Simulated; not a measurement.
Worked example: self-consistent single point of SiO2 (P4_2/mnm, 6 atoms in the cell) in the unnamed code.

Method: HSE06, default PAW files made with PBE (plane waves; the unnamed code).

```
CELL_PARAMETERS angstrom
      4.25434     0.00000     0.00000
      0.00000     4.25434     0.00000
      0.00000     0.00000     2.70696
ATOMIC_POSITIONS crystal
  Si 0.50000 0.50000 0.50000
  Si 0.00000 0.00000 0.00000
  O  0.69316 0.69316 0.00000
  O  0.30684 0.30684 0.00000
  O  0.80684 0.19316 0.50000
  O  0.19316 0.80684 0.50000
```

Reference input (self-consistent single point, DFT, HSE06, plane waves, default PAW files made with PBE): basis.ecutwfc = 30.9 Ry; kpoints.mp_grid.grid = 5 5 8; hamiltonian.xc = hse06; hamiltonian.pseudopotentials = {kind: paw} (the program's default PAW files); scf.occupations.method = fixed. This run's input differs from it in these lines:

Unnamed-code input:
```diff
@@ -15,3 +15,3 @@
 kpoints:
-  mp_grid: { grid: [5, 5, 8] }
+  mp_grid: { grid: [4, 4, 6], shift: [0.5, 0.5, 0.5] }
 hamiltonian:
```

Output (repeated stretches shortened):

```
   [... inner SCF lines left out ...]
SCF 1 stopped early in 2 iterations: F = -3547.022036 eV  dr2 = 2.13e-4
Functional: x = pbe(κ = 0.804, μ = 0.2195149727645171) + 0.25 (exact − pbe) at short range (hse, ω = 0.20786987370883472 Å⁻¹), c = pbe(β = 0.06672455060314922); HSE06 as pw.x's `hse` composes it (authors' and Libxc's form: `xc: wpbeh`)
Exchange kernel: α = 0.2500, screened, ω = 0.2079 Å⁻¹, Wigner–Seitz truncation, v(0) = 1038.3605 eV·Å³, q-mesh 4×4×6, nearest image of the exchange supercell L = 16.24 Å, pair-density grid 30×30×18, without the augmentation charges, whose exchange [...]
SCF 2 stopped early in 6 iterations: F = -3547.712079 eV  dr2 = 1.33e-6
hybrid outer 1: dexx = +1.161e-2 eV, tail = 1.68e-5 eV
Exchange kernel: α = 0.2500, screened, ω = 0.2079 Å⁻¹, Wigner–Seitz truncation, v(0) = 1038.3605 eV·Å³, q-mesh 4×4×6, nearest image of the exchange supercell L = 16.24 Å, pair-density grid 30×30×18, without the augmentation charges, whose exchange [...]
SCF 3 converged in 3 iterations: F = -3547.712093 eV  dr2 = 3.47e-9
hybrid outer 2: dexx = +1.829e-7 eV, tail = 1.28e-8 eV, Δε = 1.79e-3 eV (about 5.81e-5 eV left of the loop's levels), ΔF = 1.30e-3 eV/Å (tail 2.06e-4)
hybrid SCF converged: 2 outer / 9 inner (+2 warm-up), last move |dexx| = 1.83e-7 eV, tail = 1.28e-8 eV
Stability not checked (fock_operator)
Free energy (F): -3547.712093 eV
Frozen-core exchange: fock
Internal energy: -3547.712093 eV  (E = F + TS)
E sigma→0 (E₀):  -3547.712093 eV
Fermi energy:    8.129024 eV
--- Forces (eV/Å), atoms counted from 1 ---
  atom   1  Si    -0.00000000     0.00000000     0.00000000
  atom   2  Si    -0.00000000    -0.00000000     0.00000000
  atom   3  O     -0.18828821    -0.18828821     0.00000000
  atom   4  O      0.18828821     0.18828821     0.00000000
  atom   5  O      0.18828821    -0.18828821     0.00000000
  atom   6  O     -0.18828821     0.18828821     0.00000000
--- Stress (GPa, compression-positive) ---
      -14.336762       0.000000       0.000000
        0.000000     -14.336762       0.000000
        0.000000       0.000000     -18.377165
  P = ⅓ Tr σ = -15.6836 GPa (-156.836 kbar)
  The stress holds the Pulay correction. Without it, at fixed plane waves, as pw.x and ABINIT print it: P = -16.4048 GPa
```

The run converged, with 11 iterations in all over 3 SCF loops. Against the reference run the free energy stays essentially unchanged (within 1 meV/atom), the pressure moves little (-15.69 to -15.68 GPa), the largest force stays at 0.266 eV/Å and the gap on the mesh goes from 6.827 to 7.923 eV.

The starting cell comes from a database of computed structures (which also holds hypothetical and non-ambient phases and stackings), without a prior relaxation at this level. Its lattice was rescaled by a random factor within 2.5 % of one. The unnamed code's pressure includes its estimate of the finite-basis (Pulay) stress. Without the estimate this run gives -16.40 GPa. Another mesh or the band path of this cell gives a smaller gap, so this value is not converged in the mesh.
